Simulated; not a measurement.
The starting structures come from a database of crystals and need not be the phases stable at ambient conditions.

 Where the default PAW files enter, the runs use the earlier of the program's two default sets.

```yaml
crystal:
  lattice:
    - [4.72428, 0.00000, 0.00000]
    - [2.36214, 6.02560, 0.00000]
    - [0.00000, 1.27213, 5.24025]
  atoms:
    - { symbol: V, position: [0.09738, 0.28576, 0.75266] }
    - { symbol: V, position: [0.90262, 0.71424, 0.24734] }
    - { symbol: V, position: [0.38314, 0.71424, 0.74734] }
    - { symbol: V, position: [0.61686, 0.28576, 0.25266] }
    - { symbol: O, position: [0.45021, 0.21992, 0.51755] }
    - { symbol: O, position: [0.54979, 0.78008, 0.48245] }
    - { symbol: O, position: [0.67013, 0.78008, 0.98245] }
    - { symbol: O, position: [0.32987, 0.21992, 0.01755] }
    - { symbol: O, position: [0.27362, 0.59312, 0.13158] }
    - { symbol: O, position: [0.72638, 0.40688, 0.86842] }
    - { symbol: O, position: [0.86674, 0.40688, 0.36842] }
    - { symbol: O, position: [0.13326, 0.59312, 0.63158] }
    - { symbol: O, position: [0.11477, 0.00000, 0.75000] }
    - { symbol: O, position: [0.88523, 0.00000, 0.25000] }
```

Space group of this cell: C2/c. The cell is taken as given; by r2SCAN its mean pressure is -12.5 GPa.

The current runs along the normal of the first two printed vectors. All runs by the program, plane waves and PAW, without spin-orbit coupling; the base is r2SCAN.

```
run                                                      mean pressure (GPa)  gap (eV)  mid-gap κ (1/Å)
-------------------------------------------------------  -------------------  --------  ---------------
base                                                                   -12.5      1.42            0.366
all lengths scaled by 0.98                                               1.4       [?]              [?]
all lengths scaled by 1.02                                             -22.8      1.29            0.362
lda in place of r2scan                                                 -18.7       [?]              [?]
lengths across the current scaled by 0.98, ions clamped                 -3.5      1.51            0.367
lengths across the current scaled by 1.02, ions clamped                -19.7      1.33            0.365
lengths along the current scaled by 0.97, ions clamped                  -6.0       [?]              [?]
lengths along the current scaled by 1.03, ions clamped                 -17.7      1.35            0.362
pbesol in place of r2scan                                              -12.6      1.18            0.345
```

Question: Fill in the missing entries.

Answer: 
- all lengths scaled by 0.98, gap (eV): 1.56
- all lengths scaled by 0.98, mid-gap κ (1/Å): 0.370
- lda in place of r2scan, gap (eV): 1.14
- lda in place of r2scan, mid-gap κ (1/Å): 0.342
- lengths along the current scaled by 0.97, ions clamped, gap (eV): 1.48
- lengths along the current scaled by 0.97, ions clamped, mid-gap κ (1/Å): 0.371
